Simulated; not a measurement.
Consider KNbO$_{3}$ (space group P4mm, No. 99; a = 3.9753 Å, c = 4.1075 Å). Axes: x, y, z lie along a, b, c of the conventional cell.

Computed with r2SCAN/PAW, spin-orbit coupling left out.

For the base:

```
Property                        Result
-----------------------------  -------
Shortest interatomic distance  1.845 Å
Smallest direct gap            2.90 eV
Band gap                       2.00 eV
```

One thing is altered: uniaxial strain ε_xx = +5.88 %, all other strain components held at zero; the atoms relax in the strained cell.

Question: How does this affect the shortest interatomic distance, smallest direct gap, band gap and energy relative to the base?

Answer: The shortest interatomic distance shrinks by 0.009 Å to 1.836 Å; the smallest direct gap decreases by 0.42 eV, from 2.90 eV to 2.48 eV; the band gap shrinks by 0.19 eV, from 2.00 eV to 1.81 eV; the energy rises by 45 meV/atom.

Whether these cells are dynamically stable was not tested. This is not the structure that KNbO3 has at room temperature and ambient pressure.
